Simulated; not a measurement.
Base system: TaAs in the CsCl type structure (space group Pm-3m, No. 221; a = 3.215 Å; a hypothetical phase, not in the database extracts checked; relaxed with 0.1 eV smearing). Axes: x, y, z lie along the cube axes.

(Cell as relaxed with PBE.)

Levels (PAW): PBE (420 eV, no SOC); PBEsol (420 eV, spin-orbit coupling left out).

Each level relaxes its own structure.

| base | PBE | PBEsol |
|---|---|---|
| volume per atom | 16.62 Å³ | 16.05 Å³ |
| lattice parameter a | 3.215 Å | 3.178 Å |
| band gap | zero | zero |

The change: compressive biaxial strain of 0.56 % in the plane normal to [110], as in epitaxy on a mismatched substrate; the out-of-plane cell vector and the atoms relax.

```json
[
 {"quantity": "pressure (mean of the normal stresses, compression positive)", "PBE": "1.5 GPa", "PBEsol": "[?]"},
 {"quantity": "shortest interatomic distance", "PBE": "2.769 Å", "PBEsol": "[?]"}
]
```

Question: What does PBEsol give?

Answer: 
- pressure (mean of the normal stresses, compression positive), PBEsol: 1.6 GPa
- shortest interatomic distance, PBEsol: 2.737 Å

PBE's shortest interatomic distance lies 0.032 Å above PBEsol's (1.2 %). Neither level is exact; PBEsol is the comparison here, not a measurement.

No phonon test of stability was made. The final runs are not spin-polarised.
